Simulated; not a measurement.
The reference is Pt in the fcc (Cu type) structure (space group Fm-3m, No. 225; relaxed with 0.1 eV smearing).

```
Pt
1.0
    0.00000     1.94769     1.94769
    1.94769     0.00000     1.94769
    1.94769     1.94769     0.00000
Pt
1
Direct
  0.00000   0.00000   0.00000
```

Cartesian axes are those of the cell as printed.

Level of theory: LDA, no SOC.

Base values:

The pressure comes out as 0.0 GPa. The shortest interatomic distance is 2.754 Å.

It is then changed as follows: compressive biaxial strain of 2.08 % in the plane normal to [111], as in epitaxy on a mismatched substrate; the out-of-plane cell vector and the atoms relax.

Question: What happens to the out-of-plane strain?

Answer: The out-of-plane strain is +2.49 %.

Question: Estimate the effect on the energy relative to the base.

Answer: The energy rises by 17 meV/atom.

Question: What happens to the pressure?

Answer: The pressure (mean of the normal stresses, compression positive) goes from zero to 6.3 GPa.

Stability against distortions was not tested. All final runs are without spin polarisation.
